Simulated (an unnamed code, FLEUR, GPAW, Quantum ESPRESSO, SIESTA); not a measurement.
**NaMg6Cu (Amm2, 8 atoms in the cell) computed with different codes at matched settings**

Self-consistent single point.

```xyz
8
Lattice="4.9834 0.0000 0.0000 0.0000 3.1419 5.3919 0.0000 -3.1419 5.3919" Properties=species:S:1:pos:R:3 pbc="T T T"
Na     2.4917     0.0000     3.5976
Mg     2.4917    -1.5840     6.2968
Mg     2.4917     1.5840     6.2968
Mg     0.0000    -1.6483     4.4652
Mg     0.0000     1.6483     4.4652
Mg     0.0000     0.0000     7.2482
Mg     0.0000     0.0000     1.7727
Cu     2.4917     0.0000     8.9927
```

All programs got the same cell, k-point mesh and kind of occupations (in the unnamed code's words: kpoints.mp_grid.grid = 3 3 3; scf.occupations.method = fermi_dirac; scf.occupations.width = 0.1 eV); potentials, basis and cutoffs are each program's usual ones.

| code | model | pressure (GPa) | largest force (eV/Å) | k-points | cutoff |
|---|---|---|---|---|---|
| SIESTA | GGA PBEsol, numerical atomic orbitals DZP, PseudoDojo PBEsol standard norm-conserving potentials (rewritten from UPF to PSML) | 2.75 | 0.253 | 14 | grid 400 Ry |
| Quantum ESPRESSO | PBEsol, SSSP 1.1.2 efficiency (PBE) pseudopotentials | 0.18 | 0.120 | 8 | 50 Ry |
| FLEUR | PBEsol, all-electron FLAPW (FLEUR), scalar-relativistic valence | – | 0.122 | 8 | Kmax 3.8 1/bohr |
| unnamed code | PBEsol, PAW files made with PBE | 0.28 | 0.121 | 8 | 420 eV |
| GPAW | PBEsol, GPAW PAW datasets PBEsol (made by gpaw-setup) | 0.32 | 0.123 | 8 | 850 eV |

Size of the force on each atom (eV/Å): Sizes of forces hide their directions.

| code | Na1 | Mg2 | Mg3 | Mg4 | Mg5 | Mg6 | Mg7 | Cu8 |
|---|---|---|---|---|---|---|---|---|
| SIESTA | 0.085 | 0.110 | 0.110 | 0.211 | 0.211 | 0.010 | 0.253 | 0.018 |
| Quantum ESPRESSO | 0.057 | 0.053 | 0.053 | 0.120 | 0.120 | 0.022 | 0.114 | 0.012 |
| FLEUR | 0.057 | 0.052 | 0.052 | 0.122 | 0.122 | 0.022 | 0.115 | 0.012 |
| unnamed code | 0.057 | 0.052 | 0.052 | 0.121 | 0.121 | 0.022 | 0.115 | 0.012 |
| GPAW | 0.057 | 0.052 | 0.052 | 0.123 | 0.123 | 0.029 | 0.114 | 0.011 |

A dash marks a value that a program does not give, or that is left out as unsure.

The spread over the programs that give each value: pressure within 2.57 GPa; largest force within 0.133 eV/Å.

The starting cell comes from a database of computed structures (which also holds hypothetical and non-ambient phases and stackings), without a prior relaxation at this level. Its lattice was rescaled by a random factor within 2.5 % of one. On the unnamed code's run: Spin polarisation is off. Without a gap this mesh is coarse (it stands for a supercell whose shortest vector is 15 Å).

**Question.** Why do the programs differ, and what cannot be compared?

**Answer.** Differences of this kind can come from the potentials, where these differ, and from what each basis and cutoff leave unconverged. The valence holds different numbers of electrons (SIESTA 88, Quantum ESPRESSO 40, FLEUR 80, the unnamed code 88, GPAW 78). The zero of total energies and Fermi levels follows the potentials and each program's conventions, so they are not compared here. SIESTA uses small atom-centred bases, whose incompleteness enters pressures, forces and empty levels differently from a plane-wave cutoff. FLEUR treats all electrons, but the usual bases taken here (sphere radii, linearisation, local orbitals, empty states) were not tested for convergence, so the values are no reference for the others. The unnamed code's pressure is given at a fixed set of plane waves, as the other plane-wave codes print theirs. The programs reduce the same mesh by symmetry to different extents, which changes the work and not the result. In the pressure, SIESTA (by 2.47) lies more than 1 GPa from the median of the plane-wave programs. In the force vectors, SIESTA (by 0.138) lies more than 0.08 eV/Å from the median of the plane-wave programs.

The shared mesh is coarse (it stands for a supercell whose shortest vector is 15 Å), so the values are not converged in it.

Left out of this page: ABINIT (with a known weakness of the program); CP2K (unsound by tests on forces, stress, charge or solver warnings); Elk (not drawn, or without a comparable value).

Keys are those of the unnamed code.
